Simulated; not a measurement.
**Defect calculation: Bi on the Zn site (Bi_Zn) in spinel ZnGa2O4**

Calculation: PBE, PAW (plane waves to 420 eV). Cell: 56 sites, 1×1×1; final energies on a 2×2×2 Γ-centred mesh. Site at the start: the Zn site. Finite-size correction: monopole term and site-potential alignment. Dielectric constants: PBE linear response of the host. Finite-size and sampling errors can reach tenths of an eV here.  Spin–orbit coupling is left out, which matters for these heavy elements. Each state is the lowest found from its start.

```json
[
 {"charge": "+1", "moment (μB)": "not spin-polarised", "point group": "Td", "largest move off a lattice site (Å)": "0.18", "image correction with alignment (eV)": "0.68"},
 {"charge": "0*", "moment (μB)": "quenched", "point group": "Td", "largest move off a lattice site (Å)": "0.19", "image correction with alignment (eV)": "–"},
 {"charge": "−1†", "moment (μB)": "not spin-polarised", "point group": "–", "largest move off a lattice site (Å)": "0.21", "image correction with alignment (eV)": "-0.45"}
]
```

* At this level the carrier isn't localised at the defect: at charge 0 electrons occupy the conduction band. Such a state is shallow or no state of the defect, and this cell gives it no level.

† Not settled in this cell, so no level is given: charge −1: carriers not clearly localised, a large or scattered potential alignment, level within 0.1 eV of a band edge or past it.

Point groups are those of the whole cell at tolerances of 0.03 and 0.1 Å ("near" where only the looser one holds); none is given for unsettled states.

Starting moments that weren't kept: charge 0 began with 1 μB and ended with 0.0.

Flagged in the runs: a host whose relaxation on this sampling wasn't shown to rest.

All states together cost roughly 40 core-minutes.
